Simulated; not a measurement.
The reference is SrTiO3 in the cubic perovskite structure (space group Pm-3m, No. 221; a = 3.8542 Å).

Method: Kohn–Sham DFT with the LDA functional, run with PAW and 420 eV plane waves, scalar-relativistic without spin-orbit coupling.

For the base:

The shortest interatomic distance is 1.927 Å. The smallest direct gap is 2.17 eV. The fundamental gap Eg is indirect (R to Γ) and is 1.85 eV.

Perturbation: cell and atoms relaxed at a pressure of 5 GPa.

Problem. Predict the new shortest interatomic distance, smallest direct gap and the fundamental gap's mean deformation potential ΔEg/Δln V.

Solution. The shortest interatomic distance drops by 0.015 Å to 1.912 Å; the smallest direct gap grows by 0.02 eV to 2.19 eV; the fundamental (indirect) gap grows from 1.85 to 1.89 eV, and its mean deformation potential ΔEg/Δln V is -1.7 eV.

Load acts through the strain it causes; cell and atoms are relaxed under it. Stability against distortions was not tested. Competing high-pressure phases were not computed. All final runs are without spin polarisation. Many cubic perovskites are stable only at high temperature; tilts and polar distortions were not tested.
